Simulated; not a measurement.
Starting structure for the (111) surface of germanium, B on one of 4 atoms under the surface, Cl on every dangling bond (bottom of the slab: built like the top, H on every dangling bond, free).

```yaml
crystal:
  lattice:
    - [8.14587, 0.00000, 0.00000]
    - [-4.07294, 7.05453, 0.00000]
    - [0.00000, 0.00000, 31.00000]
  atoms:
    - { symbol: Ge, position: [0.50000, 0.00000, 0.31519] }
    - { symbol: Ge, position: [0.50000, 0.50000, 0.31519] }
    - { symbol: Ge, position: [0.00000, 0.00000, 0.31519] }
    - { symbol: Ge, position: [0.00000, 0.50000, 0.31519] }
    - { symbol: Ge, position: [0.16667, 0.83333, 0.34201] }
    - { symbol: Ge, position: [0.16667, 0.33333, 0.34201] }
    - { symbol: Ge, position: [0.66667, 0.83333, 0.34201] }
    - { symbol: Ge, position: [0.66667, 0.33333, 0.34201] }
    - { symbol: Ge, position: [0.66667, 0.83333, 0.42247] }
    - { symbol: Ge, position: [0.66667, 0.33333, 0.42247] }
    - { symbol: Ge, position: [0.16667, 0.83333, 0.42247] }
    - { symbol: Ge, position: [0.16667, 0.33333, 0.42247] }
    - { symbol: Ge, position: [0.33333, 0.66667, 0.44929] }
    - { symbol: Ge, position: [0.33333, 0.16667, 0.44929] }
    - { symbol: Ge, position: [0.83333, 0.66667, 0.44929] }
    - { symbol: Ge, position: [0.83333, 0.16667, 0.44929] }
    - { symbol: Ge, position: [0.83333, 0.66667, 0.52974] }
    - { symbol: Ge, position: [0.83333, 0.16667, 0.52974] }
    - { symbol: Ge, position: [0.33333, 0.66667, 0.52974] }
    - { symbol: Ge, position: [0.33333, 0.16667, 0.52974] }
    - { symbol: Ge, position: [0.50000, 0.50000, 0.55656] }
    - { symbol: Ge, position: [0.50000, 0.00000, 0.55656] }
    - { symbol: Ge, position: [0.00000, 0.50000, 0.55656] }
    - { symbol: Ge, position: [0.00000, 0.00000, 0.55656] }
    - { symbol: B, position: [0.00000, 0.50000, 0.63702] }
    - { symbol: Ge, position: [0.00000, 0.00000, 0.63702] }
    - { symbol: Ge, position: [0.50000, 0.50000, 0.63702] }
    - { symbol: Ge, position: [0.50000, 0.00000, 0.63702] }
    - { symbol: Ge, position: [0.66667, 0.33333, 0.66384] }
    - { symbol: Ge, position: [0.66667, 0.83333, 0.66384] }
    - { symbol: Ge, position: [0.16667, 0.33333, 0.66384] }
    - { symbol: Ge, position: [0.16667, 0.83333, 0.66384] }
    - { symbol: H, position: [0.50000, 0.00000, 0.26455] }
    - { symbol: H, position: [0.50000, 0.50000, 0.26455] }
    - { symbol: H, position: [0.00000, 0.00000, 0.26455] }
    - { symbol: H, position: [0.00000, 0.50000, 0.26455] }
    - { symbol: Cl, position: [0.66667, 0.33333, 0.73545] }
    - { symbol: Cl, position: [0.66667, 0.83333, 0.73545] }
    - { symbol: Cl, position: [0.16667, 0.33333, 0.73545] }
    - { symbol: Cl, position: [0.16667, 0.83333, 0.73545] }
```

The numbers are results of PBE (plane waves to 420 eV, PAW), not measurements.

Set-up: 40 atoms, 14.6 Å thick at the start with caps and adatoms; mesh 4x4x1; 0.025 eV smearing; dipole correction on; 8 atoms held, the rest relaxed; start symmetry kept, larger cells not searched; spin-polarised, no spin-orbit, no U. Held atoms (counted from 1): 13, 14, 15, 16, 17, 18, 19, 20.

Q: Which atoms move most when this structure relaxes, how far, and what energy is gained?

A: the energy falls by 1.58 eV. The run ends with a moment of 0.0 μB a cell. It is one candidate, not shown to be the stable structure of the face. Moves over a fifth of the largest (Å, atoms counted from 1):

```tsv
atom	Δx	Δy	Δz
Ge29	0.25	0.14	-0.23
Ge31	-0.25	0.14	-0.23
Ge32	0.00	-0.29	-0.23
Cl37	0.18	0.10	-0.27
Cl39	-0.18	0.10	-0.27
Cl40	0.00	-0.21	-0.27
Ge23	0.00	0.00	0.19
B25	0.00	0.00	-0.17
Cl38	0.00	0.00	-0.15
Ge30	0.00	0.00	-0.11
```

Path of the relaxation:

```tsv
step	E − E_final (eV)	largest force component (eV/Å)
1	1.576	2.103
2	0.353	0.772
3	0.051	0.369
4	0.006	0.203
5	0.001	0.067
6	0.000	0.008
```
